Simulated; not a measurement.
Bader charge (e) of the atoms of the slab's upper half, from the top down, for a constructed model of the (110) surface of bcc Fe, ferromagnetic, a layer of Cr in place of the second plane (bottom of the slab: a bare face, its two planes held).

These are PBE (plane waves to 420 eV, PAW) values and carry that method's errors.

Model: 6-atom slab, 10.1 Å thick at the start (thin: gaps and levels are the slab's own), 16x16x1 mesh, Fermi-Dirac 0.1 eV, dipole correction, 2 atoms held, the rest relaxed; start symmetry kept, larger cells not searched; spin-polarised, ending with about 11.0 μB a cell; orders that need a larger cell were not tried, no spin-orbit, no U. It is one candidate, not shown to be the stable structure of the face.

| atom | depth (Å) | Bader charge (e) |
|---|---|---|
| Fe6 | 0.00 | -0.15 |
| Cr5 | 1.95 | 0.27 |
| Fe4 | 3.96 | -0.12 |
